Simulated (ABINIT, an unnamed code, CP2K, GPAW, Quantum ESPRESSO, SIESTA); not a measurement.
## One structure in several programs: ZnF₂ (P4_2/mnm, 6 atoms in the cell)

Self-consistent single point.

```yaml
crystal:
  lattice:
    - [4.76925, 0.00000, 0.00000]
    - [0.00000, 4.76925, 0.00000]
    - [0.00000, 0.00000, 3.17706]
  atoms:
    - { symbol: Zn, position: [0.50000, 0.50000, 0.50000] }
    - { symbol: Zn, position: [0.00000, 0.00000, 0.00000] }
    - { symbol: F, position: [0.69686, 0.69686, 0.00000] }
    - { symbol: F, position: [0.30314, 0.30314, 0.00000] }
    - { symbol: F, position: [0.80314, 0.19686, 0.50000] }
    - { symbol: F, position: [0.19686, 0.80314, 0.50000] }
```

Shared settings, as the unnamed code writes them: kpoints.mp_grid.grid = 5 5 7; scf.occupations.method = fermi_dirac; scf.occupations.width = 0.02 eV. Potentials and cutoffs stand in the table.

```
code                                                                                                                                      model  pressure (GPa)  largest force (eV/Å)  gap on the mesh (eV)       cutoff
----------------  -----------------------------------------------------------------------------------------------------------------------------  --------------  --------------------  --------------------  -----------
GPAW                                                                                      PBEsol, GPAW PAW datasets PBEsol (made by gpaw-setup)               –                 0.093                 3.305       950 eV
ABINIT                                                                                       PBEsol, PAW (JTH v2.0 PBE PAW, files made for PBE)           -5.11                 0.095                 3.316       816 eV
unnamed                                                                                                         PBEsol, PAW files made with PBE           -4.61                 0.091                 3.354      default
SIESTA            GGA PBEsol, numerical atomic orbitals DZP, PseudoDojo PBEsol standard norm-conserving potentials (rewritten from UPF to PSML)           -6.05                 0.091                 4.055  grid 350 Ry
CP2K                                                                 PBEsol, GPW, DZVP-MOLOPT-SR-GTH basis, GTH-PBE potentials (GTH_POTENTIALS)           -2.80                 0.264                 3.188  grid 600 Ry
Quantum ESPRESSO                                                                             PBEsol, PSlibrary ultrasoft (PBE) pseudopotentials           -5.09                 0.085                 3.248        55 Ry
```

A dash marks a value that a program does not give, or that is left out as unsure.

Gaps are read on the mesh.

The spread over the programs that give each value: pressure within 3.25 GPa; largest force within 0.179 eV/Å; gap on the mesh within 0.867 eV.

SIESTA and CP2K use small atom-centred bases, whose incompleteness enters pressures, forces and empty levels differently from a plane-wave cutoff. The unnamed code's pressure is given at a fixed set of plane waves, as the other plane-wave codes print theirs; with its correction for the finite basis it is -4.05 GPa (the shift of 0.56 GPa shows how far the cutoff is from converged). The pressure of GPAW is left out: its cutoff lies under the one at which its stress was checked. In the pressure, CP2K (by 2.28) lies more than 1 GPa from the median of the plane-wave programs. In the gap, SIESTA (by 0.745) and CP2K (by 0.122) lie more than 0.12 eV from the median of the plane-wave programs. In the force vectors, CP2K (by 0.172) lies more than 0.08 eV/Å from the median of the plane-wave programs.

The starting cell comes from a database of computed structures (which also holds hypothetical and non-ambient phases and stackings), without a prior relaxation at this level. Its lattice was rescaled by a random factor within 2.5 % of one.

Left out of this page: Elk (unsound by tests on forces, stress, charge or solver warnings).

Keys are those of the unnamed code.
